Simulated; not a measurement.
Functionals compared on NH2 on the 1x1 (111) surface of fcc Ag, one in a 2x2 cell, started at the site 'top Ag', in the program (plane waves, PAW). The structure was relaxed with PBE; the other rows are single points on it, each with its references at the same level. Cutoff 420 eV (500 eV for r2SCAN).

Model: 19-atom slab, 7.1 Å thick at the start under the adsorbate (thin: gaps and levels are the slab's own), 6x6x1 mesh, Fermi-Dirac 0.1 eV, dipole correction, 8 atoms held, the rest relaxed; held to the start's symmetry, so lower structures may exist; spin-polarised, no spin-orbit, no U, no dispersion correction. The starting moment vanished. The NH2 did not stay on top: it slid 1.4 Å sideways towards a hollow, and at the end N is 2.21 Å from one Ag atom and 2.55 Å from two others. In PBE it is, or lies within 0.03 eV of, the lowest of the starts that converged. These notes are the PBE run's. r2SCAN: The program's check for a lower electronic state was not made. Adsorption energies are against NH3(g) − ½ H2(g). A negative adsorption energy means that the adsorbate is more stable on the surface than in its reference.

| functional | adsorption energy (eV) | work function of the top face (eV) | change of the work function (eV) | magnetic moment of the cell (μB) | rough cost of the single point |
|---|---|---|---|---|---|
| PBE | 1.16 | 3.90 | -0.54 | 0.00 | – |
| RPBE | 1.36 | 3.77 | -0.47 | 0.00 | roughly 6 core-minutes |
| r2SCAN | 0.94 | 3.92 | -0.49 | 0.00 | very roughly 11 core-minutes |

The program is a code for electronic structure.
